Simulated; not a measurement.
We look at the reaction energy. Reaction: 2 BaO (rock salt) + O2 (gas) → 2 BaO2 (I4/mmm). The sign is products less reactants.

BaO2 (I4/mmm), 3 atoms in the cell, k-point mesh 10×10×10 on the run's own vectors.
```yaml
crystal:
  lattice:
    - [3.83520, 0.00000, 0.00000]
    - [0.00000, 3.83520, 0.00000]
    - [-1.91760, -1.91760, 3.46221]
  atoms:
    - { symbol: Ba, position: [0.00000, 0.00000, 0.00000] }
    - { symbol: O, position: [0.39228, 0.39228, 0.78456] }
    - { symbol: O, position: [0.60772, 0.60772, 0.21544] }
```

BaO (rock salt, Fm-3m), 2 atoms in the cell, k-point mesh 10×10×10 on the run's own vectors.
```
BaO
1.0
    0.00000     2.78701     2.78701
    2.78701     0.00000     2.78701
    2.78701     2.78701     0.00000
Ba O
1 1
Direct
  0.00000   0.00000   0.00000
  0.50000   0.50000   0.50000
```

An isolated O2 molecule (triplet) in a box of 11 × 11 × 13 Å.

Computed with an electronic-structure code (plane waves, PAW), the program's default PAW set, cutoff 420 eV. The structures are at rest with PBE; other levels are single points on them. HSE06 runs on coarser k-point meshes, mended by the PBE difference between the two meshes. Neutral cells; Fermi-Dirac smearing of at most 0.05 eV in the solids, energies taken to zero width. The lattices are those relaxed with PBE, so at other levels the solids can be strained, which adds to the spread. A dispersion term (D3(BJ), or D4 for r2SCAN) was computed beside these levels and is taken off wherever the name lacks it. No zero-point or thermal terms. Spin-orbit coupling is left out.

Q: What is the computed value (PBE)?

A: -1.22 eV, for 2 BaO (rock salt) + O2 (gas) → 2 BaO2 (I4/mmm).

Q: What do the other levels give, and how wide is the spread?

A: 
| Level | value (eV) | less PBE |
|---|---|---|
| PBE+D3(BJ) | -1.39 | -0.17 |
| HSE06+D3(BJ) | -1.38 | -0.16 |

The levels shown span 0.17 eV, from PBE+D3(BJ) (-1.39) to PBE (-1.22).

The program is a code for electronic structure.
